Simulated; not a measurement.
Consider B in a hypothetical cell without icosahedra (space group Cmce, No. 64; a = 2.938 Å, b = 5.324 Å, c = 3.264 Å).

(Cell as relaxed with PBE.)

Levels (PAW): PBE (420 eV, spin-orbit coupling left out); PBEsol (420 eV, no SOC).

Each level relaxes its own structure.

```json
[
 {"base": "volume per atom", "PBE": "6.38 Å³", "PBEsol": "6.30 Å³"},
 {"base": "band gap", "PBE": "zero", "PBEsol": "zero"}
]
```

It is then changed as follows: the cell is scaled by 0.9408 in all directions, atoms relaxed at fixed cell.

```json
[
 {"quantity": "pressure", "PBE": "66.4 GPa", "PBEsol": "68.1 GPa"},
 {"quantity": "energy relative to the base (free energy F)", "PBE": "+193 meV/atom", "PBEsol": "+195 meV/atom"},
 {"quantity": "largest internal atomic displacement", "PBE": "0.008 Å", "PBEsol": "0.007 Å"},
 {"quantity": "band gap", "PBE": "zero", "PBEsol": "zero"}
]
```

PBE's pressure lies 1.7 GPa below PBEsol's; PBE's energy relative to the base lies 2.7 meV/atom below PBEsol's; the two agree on the largest internal atomic displacement and band gap. Neither level is exact; PBEsol is the comparison here, not a measurement.

Each relaxation kept the symmetry of its starting cell; stability was not tested. Real boron at ambient conditions is built of icosahedra instead.
